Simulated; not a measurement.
free sheet of monolayer 1T HfS2: Hf16S32, 3 atomic planes, area 185 Å², cell height 15.9 Å with vacuum; both faces free, started from the relaxed sheet, in-plane cell fixed at 1.000 times the relaxed lattice. Calculation: PBE (plane waves, PAW). Mean temperature 526 K, 9.1 ps sampled after 3.6 ps of Langevin dynamics; k-points: Γ only; no spin polarisation or spin-orbit coupling.

A denser in-plane k-mesh moves the forces of one frame by 0.05 eV/Å rms. Bonds are counted up to Hf-S 3.07 Å; heights count from the centre of mass. The in-plane rms motion is per direction, not the total of both.

```csv
plane (from the bottom),atoms,start height (Å),mean height (Å),spread of site heights (Å),"rms motion, normal (Å)","rms motion, in plane (Å)",in-plane shift from the start (Å),coordination
1,S16,-1.45,-1.45,0.00,0.13,0.11,0.00,3.0
2,Hf16,0.00,[?],[?],[?],[?],[?],[?]
3,S16,1.45,[?],[?],[?],[?],[?],[?]
```

Task: Fill in the missing entries.

Result: 
- 3, mean height (Å): 1.45
- 3, spread of site heights (Å): 0.00
- 3, rms motion, normal (Å): 0.13
- 3, rms motion, in plane (Å): 0.11
- 3, in-plane shift from the start (Å): 0.00
- 3, coordination: 3.0
- 2, mean height (Å): 0.00
- 2, spread of site heights (Å): 0.01
- 2, rms motion, normal (Å): 0.18
- 2, rms motion, in plane (Å): 0.09
- 2, in-plane shift from the start (Å): 0.00
- 2, coordination: 6.0
